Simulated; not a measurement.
Adsorption energy and surface dipole of F on the (100) surface of silicon (p(2x2) alternately buckled dimers; a constructed slab, bottom: monofluoride dimers), one in a cell of 60 Å², started at the site 'bridge Si-Si (span 2.2 Å)', worked from the runs' numbers; total energies count from the potentials' own zero.

Method: r2SCAN, at the PBE geometry (plane waves to 500 eV, PAW).

Slab: 37 atoms, 11.1 Å thick at the start with caps and adatoms under the adsorbate (thin: gaps and levels are the slab's own); k 3x3x1, smearing 0.01 eV, dipole-corrected; single point; on the structure that PBE left under its start's symmetry; spin-polarised, ending with about 1.0 μB a cell; orders that need a larger cell were not tried, no spin-orbit, no U, no dispersion correction. The program's check for a lower electronic state was not made. At the end the F is not bridging: it is bonded to one Si atom of a dimer (1.63 Å; the next Si is 3.34 Å away). In PBE it is, or lies within 0.03 eV of, the lowest of the starts that converged; the order may differ at this level.

| quantity | value |
|---|---|
| slab with the adsorbate | -24497.323 eV |
| clean slab, same cell and mesh | -23685.735 eV |
| reference, ½ F2(g) | -806.853 eV |
| area of the cell | 59.84 Å² |
| change of the step from the bottom to the top vacuum level | 0.303 eV |

Problem. What is the adsorption energy against this reference?

Solution. E(slab + adsorbate) − E(slab) − E(reference) = -4.74 eV, so in this state the adsorbate is more stable than in the reference, at a coverage of 1.67 a nm².

Problem. What dipole does adsorption add to the slab along the outward normal (Helmholtz relation, ε₀ = 0.005526 e/(V·Å))?

Solution. p = −ε₀·A·ΔV = -0.100 e·Å = -0.48 D; its negative end points to the vacuum, which raises the vacuum level.
